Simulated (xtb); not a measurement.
xtb 6.7.1, GFN2-xTB: Ta(O)(NMe2)3 (C[N](C)[Ta](=[O])([N](C)C)[N](C)C), 29 atoms. The geometry is a generated start, not checked to be a minimum at this level.

```yaml
run_flags: --grad
method: GFN2-xTB
"--acc": 1 (default)
"--etemp (K)": 300 (default)
basis_functions: 68
valence_electrons: 68
```

```xyz
29

Ta     0.6150     0.2038    -0.4558
O      1.9373     0.7068    -1.4438
N      1.1991    -0.0090     1.4558
C      2.3626     0.6537     2.0101
C      0.7507    -1.0666     2.3363
H      2.1408     1.0579     3.0077
H      3.2112    -0.0397     2.1068
H      2.6529     1.4746     1.3529
H      1.5326    -1.8324     2.4721
H      0.4989    -0.6706     3.3315
H     -0.1373    -1.5530     1.9283
N     -0.7693     1.6438    -0.5021
C     -0.7478     2.7963    -1.3772
C     -1.8583     1.7413     0.4417
H     -1.6723     2.8621    -1.9681
H     -0.6532     3.7250    -0.8008
H      0.1011     2.7094    -2.0518
H     -1.7900     2.6648     1.0342
H     -2.8306     1.7501    -0.0728
H     -1.8420     0.8960     1.1318
N     -0.1251    -1.5253    -1.1288
C     -1.4914    -1.9461    -0.9067
C      0.5005    -2.3514    -2.1397
H     -2.0960    -1.8383    -1.8211
H     -1.5346    -3.0028    -0.6034
H     -1.9527    -1.3468    -0.1187
H      0.5120    -3.4061    -1.8329
H     -0.0398    -2.2843    -3.0958
H      1.5257    -2.0132    -2.2898
```

Charge 0 and multiplicity 1 are set for this test and not shown to be the ground state.

One run each on 1 thread. Values of broydamp tried: 0.02, 0.05, 0.1, 0.2, 0.4 (default), 0.6, 0.8, 1.

Task: How does the count of SCC iterations change with broydamp, and where is it least?

Result: Fewest SCC iterations, within one of each other: 0.2 with 14, 0.4 (default) with 15. The count rises to 23 at 0.02. All converge to one solution.

```json
[
 {"broydamp": "0.02", "SCC iterations": "23", "end": "same solution"},
 {"broydamp": "0.05", "SCC iterations": "21", "end": "same solution"},
 {"broydamp": "0.1", "SCC iterations": "16", "end": "same solution"},
 {"broydamp": "0.2", "SCC iterations": "14", "end": "same solution"},
 {"broydamp": "0.4 (default)", "SCC iterations": "15", "end": "same solution"},
 {"broydamp": "0.6", "SCC iterations": "16", "end": "same solution"},
 {"broydamp": "0.8", "SCC iterations": "18", "end": "same solution"},
 {"broydamp": "1", "SCC iterations": "19", "end": "same solution"}
]
```
